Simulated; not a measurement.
System: MgO₂H₂ (P-3m1, No. 164). Method: r²SCAN (PAW).

Numerical settings: plane-wave cutoff 560 eV, 12×12×8 k mesh (along the axes of the cell as run), Fermi–Dirac smearing 0.01 eV, scalar-relativistic PAW data made under PBE.

Shape and atoms are relaxed at each volume.

The direct gap at Γ against volume; x = 100 ln(V/8.011 Å³). One gap is withheld.

| V (Å³/atom) | x | gap (eV) |
|---|---|---|
| 7.691 | -4.08 | ? |
| 7.851 | -2.02 | 5.318 |
| 8.011 | 0.00 | 5.193 |
| 8.171 | 1.98 | 5.071 |
| 8.332 | 3.93 | 4.952 |

### Question
Fit a straight line to the rows shown, give the volume deformation potential and predict the withheld gap.

### Answer
Means of the 4 rows: x̄ = 0.973, ȳ = 5.1335 eV. Σ(x − x̄)(y − ȳ) = -1.2097 and Σ(x − x̄)² = 19.663, so the slope is -0.0615 eV per unit of x, and dE_g/d ln V = -6.2 eV. At x = -4.08: 5.1335 + (-0.0615) × (-4.08 − (0.973)) = 5.444 eV. The run gives 5.448 eV, 0.004 eV above the line.

The program is a quantum-chemistry and plane-wave code.
